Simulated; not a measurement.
The reference is Li in the bcc (W type) structure (space group Im-3m, No. 229; a = 3.476 Å; relaxed with 0.1 eV smearing). Axes: x, y, z lie along the cube axes.

Computed with r2SCAN (PAW, no SOC), earlier PAW set.

Before the change:

```
Property                        Result
-----------------------------  -------
Shortest interatomic distance  3.011 Å
Pressure                       0.0 GPa
```

Perturbation: a pure shear with ε_xz = ε_zx = 0.0063; the atoms relax in the strained cell.

What does the calculation give for the energy relative to the base, shortest interatomic distance and pressure after the change?

The energy is nearly the same; the shortest interatomic distance decreases by 0.013 Å (3.011 Å → 2.998 Å); the pressure (mean of the normal stresses, compression positive) stays 0.0 GPa.

Stability against distortions was not tested.
